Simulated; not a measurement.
SiC under load (space group P6_3mc), PBEsol, rigid bands run with an electronic-structure code. Condition of this run: hydrostatic pressure 15 GPa (the target of the relaxation). Band gap 2.13 eV, N_c = 1.74e19 cm⁻³ and N_v = 1.05e20 cm⁻³ at 300 K, conductivity masses along y (a = (3.02, 0.00, 0.00) Å; b = (-1.51, 2.61, 0.00) Å; c = (0.00, 0.00, 9.87) Å) of 0.377 mₑ (electrons) and 1.33 mₑ (holes). Take k_BT = 0.02585 eV.

Question: A film of it is 2 nm thick, with its normal along the direction named. Estimate the confinement energies in an infinite well.

Answer: ħ²π²/(2m t²) = 0.376 eV·nm²/(m/mₑ × t²) gives 249 meV for electrons and 70.7 meV for holes, so the gap would widen to about 2.45 eV. Finite barriers and nonparabolic bands lower this, and with several valleys or bands the heaviest mass along the normal sets the lowest level, not this average.

Question: Find the intrinsic carrier density and the intrinsic Fermi level.

Answer: n_i = √(N_c N_v) exp(−E_g/2k_BT) = 4.27e19 × exp(−41.20) = 5.5e1 cm⁻³. The level lies (k_BT/2) ln(N_v/N_c) = 23 meV from mid-gap (positive towards the conduction band). Each 0.1 eV added to the gap lowers n_i by a factor of 6.9.

Question: What thermal injection velocity √(2k_BT/πm) limits a ballistic channel along the direction named?

Answer: 8.76e6 cm/s for electrons and 4.67e6 cm/s for holes, a ratio of √(m_h/m_e) = 1.88, for dilute carriers.

Rigid bands with the computed gap; masses take one relaxation time for all states. Spin-orbit coupling is left out; where it splits the top of the valence band, N_v and the p-type Seebeck coefficient come out somewhat high without it.
